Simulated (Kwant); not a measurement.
System: π system c1ccncc1 between two chain leads. The π system is taken as planar. Atoms are numbered from 0 in the order of the SMILES. Site energies (eV, carbon 0): [0.0, 0.0, 0.0, -1.35, 0.0, 0.0]. Bonds (i, j, β in eV): (0,1,-2.7) (1,2,-2.7) (2,3,-2.7) (3,4,-2.7) (4,5,-2.7) (5,0,-2.7). Leads: chains of hopping −4.1 eV, joined by −1.4 eV to atoms 2 and 4.

Site energies and bond integrals are typed Hückel values.

Computed with Kwant: Hückel tight-binding model, one pz orbital an atom, one spin, coherent transport at 0 K. Conductance is in e²/h.

Sweep values stay those of the base run.

Base results: mean G (e²/h) over the sweep 0.18; transmission at E = 0 0.0020.

What follows from this one change: contacts moved from atoms [2, 4] to [0, 1]?

mean G over the sweep 0.18 → 0.095 e²/h; transmission at E = 0 0.0020 → 0.031.

What follows from this one change: contacts moved from atoms [2, 4] to [0, 2]?

mean G over the sweep 0.18 → 0.081 e²/h; transmission at E = 0 little changed (0.0020).
